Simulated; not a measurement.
The reference is CsPbCl$_{3}$ in the cubic perovskite structure (space group Pm-3m, No. 221; a = 5.736 Å). Axes: x, y, z lie along the cube axes.

Calculations: PBE (PAW; 420 eV plane waves; no spin-orbit coupling).

Strains are applied to the cell and any free atomic positions relax; under biaxial strain the out-of-plane vector relaxes too.

One change was made to it. Results:

```tsv
quantity	base	after
energy relative to the base (free energy F)	0 meV/atom	+8.1 meV/atom
pressure (mean of the normal stresses, compression positive)	0.00 GPa	1.02 GPa
```

Q: Which change produced these results?
(A) biaxial strain −2.40 %, plane normal [001], relaxed out of plane
(B) biaxial strain −1.20 %, plane normal [001], relaxed out of plane
(C) biaxial strain −0.60 %, plane normal [001], relaxed out of plane
(D) biaxial strain −3.00 %, plane normal [001], relaxed out of plane

A: A, biaxial strain −2.40 %, plane normal [001], relaxed out of plane. For comparison, the energy relative to the base in the other runs: biaxial strain −1.20 %, plane normal [001], relaxed out of plane gives +1.9 meV/atom; biaxial strain −3.00 %, plane normal [001], relaxed out of plane gives +13 meV/atom; biaxial strain −0.60 %, plane normal [001], relaxed out of plane gives +0.5 meV/atom.

No phonon test of stability was made. Many cubic perovskites are stable only at high temperature; tilts and polar distortions were not tested. This is not the structure that CsPbCl3 has at room temperature and ambient pressure.
